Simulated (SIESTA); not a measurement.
# Worked example: self-consistent single point of I (Cm, 4 atoms in the cell) in SIESTA

Method of the run: GGA PBE, numerical atomic orbitals DZP, PseudoDojo PBE standard norm-conserving potentials (rewritten from UPF to PSML) run with SIESTA.

Input:

```
# files in the folder: I.psml (PseudoDojo PBE standard)
SystemName  I
SystemLabel I

NumberOfAtoms                4
NumberOfSpecies              1
%block ChemicalSpeciesLabel
  1 53 I
%endblock ChemicalSpeciesLabel
LatticeConstant              1.0 Ang
%block LatticeVectors
     2.402185000   -3.645905000   -0.000000000
     2.402185000    3.645905000    0.000000000
     0.000000000    0.000000000    9.819370000
%endblock LatticeVectors
AtomicCoordinatesFormat      ScaledCartesian
%block AtomicCoordinatesAndAtomicSpecies
     4.064497020    0.000000000    8.720503942  1
     3.142057980   -0.000000000    3.760818710  1
     1.662312020    0.000000000    6.058551290  1
     0.739872980    0.000000000    1.148866290  1
%endblock AtomicCoordinatesAndAtomicSpecies

XC.functional                GGA
XC.authors                   PBE
PAO.BasisSize                DZP
PAO.EnergyShift              0.01 Ry
MeshCutoff                   300 Ry
%block kgrid.MonkhorstPack
    6   0   0  0.0
    0   6   0  0.0
    0   0   3  0.0
%endblock kgrid.MonkhorstPack
OccupationFunction           FD
ElectronicTemperature        0.02 eV

MaxSCFIterations             150
SCF.Mixer.Method             Broyden
SCF.Mixer.Weight             0.25
SCF.Mixer.History            6
SCF.DM.Tolerance             1.0E-05
Diag.ParallelOverK           true
WriteForces                  true
```

The program printed (abridged):

```
reinit: Reading from file input.fdf

reinit: System Name: I
reinit: System Label: I

coor:   Atomic-coordinates input format  =     Cartesian coordinates
coor:                                          (in units of alat)

siesta: Atomic coordinates (Bohr) and species
siesta:      7.68079   0.00000  16.47936  1        1
siesta:      5.93763  -0.00000   7.10692  1        2
siesta:      3.14131   0.00000  11.44900  1        3
siesta:      1.39816   0.00000   2.17104  1        4

siesta: System type = bulk

initatomlists: Number of atoms, orbitals, and projectors:      4    52   128

siesta: ******************** Simulation parameters ****************************
redata: Spin configuration                          = none
redata: Time-Reversal Symmetry                      = T
redata: Number of Atomic Species                    =        1
redata: Mesh Cutoff                                 =   300.0000 Ry
redata: Net charge of the system                    =     0.0000 |e|
redata: Min. number of SCF Iter                     =        0
redata: Max. number of SCF Iter                     =      150
redata: SCF convergence failure will abort job
redata: SCF mix quantity                            = Hamiltonian
redata: Mix DM or H after convergence               =   F
redata: Recompute H after scf cycle                 =   F
redata: Mix DM in first SCF step                    =   T
redata: No kicks to SCF
redata: DM Mixing Weight for Kicks                  =     0.5000
redata: Require Harris convergence for SCF          =   F
redata: Harris energy tolerance for SCF             =     0.000100 eV
redata: Require DM convergence for SCF              =   T
redata: DM tolerance for SCF                        =     0.000010
redata: Require EDM convergence for SCF             =   F
redata: EDM tolerance for SCF                       =     0.001000 eV
redata: Require H convergence for SCF               =   T
redata: Hamiltonian tolerance for SCF               =     0.001000 eV
redata: Require (free) Energy convergence for SCF   =   F
redata: (free) Energy tolerance for SCF             =     0.000100 eV
redata: Using DFT-D3 dispersion                     =   F
redata: Using Saved Data (generic)                  =   F
redata: Method of Calculation                       = Diagonalization
redata: Electronic Temperature                      =   232.0904 K
redata: Number of TDED substeps                     =        3
redata: Dynamics option                             = Single-point calculation
redata: Save all siesta data in one NC              =   F
redata: ***********************************************************************

%block SCF.Mixers
  Broyden
%endblock SCF.Mixers

%block SCF.Mixer.Broyden
  # Mixing method
  method broyden

  # Mixing options
  weight 0.2500
  weight.linear 0.2500
  weight.prime 0.2500
  history 6
%endblock SCF.Mixer.Broyden

DM_history_depth set to one: no extrapolation allowed by default for geometry relaxation
Size of DM history Fstack: 1
Total number of electrons:    28.000000
Total ionic charge:    28.000000

* ProcessorY, Blocksize:    1  53

* Orbital distribution balance (max,min):    52    52

k-point displ. along   1 input, could be:     0.00    0.50
k-point displ. along   2 input, could be:     0.00    0.50
 Kpoints in:           72 . Kpoints trimmed:           60

siesta: k-grid: Number of k-points = 60
siesta: k-points from Monkhorst-Pack grid
siesta: k-cutoff (effective) =    13.098 Ang
siesta: k-point supercell and displacements
siesta: k-grid:     6     0     0      0.000
siesta: k-grid:     0     6     0      0.000
siesta: k-grid:     0     0     3      0.000

diag: Algorithm                                     = D&C
diag: Parallel over k                               =   F
diag: Use parallel 2D distribution                  =   F
diag: Parallel block-size                           = 53
diag: Parallel distribution                         =     1 x     1
diag: Used triangular part                          = Lower
diag: Absolute tolerance                            =  0.100E-15
diag: Orthogonalization factor                      =  0.100E-05
diag: Memory factor                                 =  1.0000

superc: Internal auxiliary supercell:     5 x     5 x     3  =      75
superc: Number of atoms, orbitals, and projectors:    300   3900   9600

                        Single-point calculation

superc: Internal auxiliary supercell:     5 x     5 x     3  =      75
superc: Number of atoms, orbitals, and projectors:    300   3900   9600

outcell: Unit cell vectors (Ang):
        2.402185   -3.645905   -0.000000
        2.402185    3.645905    0.000000
        0.000000    0.000000    9.819370

outcell: Cell vector modules (Ang)   :    4.366133    4.366133    9.819370
outcell: Cell angles (23,13,12) (deg):     90.0000     90.0000    113.2405
outcell: Cell volume (Ang**3)        :    171.9988
new_DM -- step:     1
Initializing Density Matrix...

Attempting to read DM from file... Failed...
DM filled with atomic data:

InitMesh: MESH = 48 x 48 x 108 = 248832
InitMesh: Mesh cutoff (required, used) =   300.000   334.335 Ry

stepf: Fermi-Dirac step function

        iscf     Eharris(eV)        E_KS(eV)     FreeEng(eV)     dDmax    Ef(eV) dHmax(eV)
   scf:    1    -1402.421276    -1402.159497    -1402.159497  0.511271 -3.571985  1.349461
   scf:    2    -1402.471961    -1402.326251    -1402.326251  0.047685 -3.820937  0.789958
   scf:    3    -1402.492434    -1402.421519    -1402.421519  0.062704 -4.160558  0.265165
   scf:    4    -1402.433913    -1402.428505    -1402.428505  0.014695 -4.229958  0.085181
   scf:    5    -1402.432333    -1402.430667    -1402.430667  0.006310 -4.255656  0.021760
   scf:    6    -1402.431065    -1402.430891    -1402.430891  0.001777 -4.260771  0.010562
   [... 4 lines left out ...]
   scf:   11    -1402.430932    -1402.430932    -1402.430932  0.000049 -4.260313  0.000332
   scf:   12    -1402.430932    -1402.430932    -1402.430932  0.000030 -4.260308  0.000195
   scf:   13    -1402.430932    -1402.430932    -1402.430932  0.000018 -4.260310  0.000144
   scf:   14    -1402.430932    -1402.430932    -1402.430932  0.000010 -4.260316  0.000109
   scf:   15    -1402.430932    -1402.430932    -1402.430932  0.000007 -4.260322  0.000083

SCF Convergence by DM+H criterion
max |DM_out - DM_in|         :     0.0000067034
max |H_out - H_in|      (eV) :     0.0000834433
SCF cycle converged after 15 iterations

Using DM_out to compute the final energy and forces

siesta: E_KS(eV) =            -1402.4309

siesta: E_KS - E_eggbox =     -1402.4309

siesta: Atomic forces (eV/Ang):
     1   -0.642724   -0.000000   -1.272759
     2    0.423282   -0.000000   -0.863696
     3   -0.422444    0.000000    0.893638
     4    0.640677    0.000000    1.241957
   Tot   -0.001208   -0.000000   -0.000860
   Max    1.272759
   Res    0.700483    sqrt( Sum f_i^2 / 3N )
   Max    1.272759    constrained

Stress tensor Voigt[x,y,z,yz,xz,xy] (kbar):       10.23       11.66       -4.53        0.00       -5.03        0.00
(Free)E + p*V (eV/cell)    -1403.0521
Target enthalpy (eV/cell)    -1402.4309

siesta: Program's energy decomposition (eV):
siesta: Ebs     =      -269.631183
siesta: Eions   =      2209.039246
siesta: Ena     =       661.490371
siesta: Ekin    =       349.133064
siesta: Enl     =       213.020399
siesta: Eso     =         0.000000
siesta: Edftu   =         0.000000
siesta: DEna    =        14.737065
siesta: DUscf   =         1.097093
siesta: DUext   =         0.000000
siesta: Ex      =      -390.204216
siesta: Ec      =       -42.665462
siesta: Exc     =      -432.869678
siesta: Eharris =     -1402.430932
siesta: Etot    =     -1402.430932
siesta: FreeEng =     -1402.430932

siesta: Atomic forces (eV/Ang):
siesta:      1   -0.642724   -0.000000   -1.272759
siesta:      2    0.423282   -0.000000   -0.863696
siesta:      3   -0.422444    0.000000    0.893638
siesta:      4    0.640677    0.000000    1.241957
siesta: ----------------------------------------
siesta:    Tot   -0.001208   -0.000000   -0.000860

siesta: Stress tensor (static) (eV/Ang**3):
siesta:     0.006385    0.000000   -0.003140
siesta:     0.000000    0.007279   -0.000000
siesta:    -0.003140    0.000000   -0.002830

siesta: Cell volume =        171.998801 Ang**3

siesta: Pressure (static):
siesta:                Solid            Molecule  Units
siesta:          -0.00003933          0.00015084  Ry/Bohr**3
siesta:          -0.00361136          0.01384954  eV/Ang**3
siesta:          -5.78604289         22.18940995  kBar
```

The run converged in 15 iterations.

The starting cell has typed, rounded lattice constants, without a prior relaxation at this level. Its lattice was rescaled by up to half a per cent. One atom was moved a little off its site on purpose. Values carry the incompleteness of an atom-centred basis. Forces in this geometry exceed 1 eV/Å.
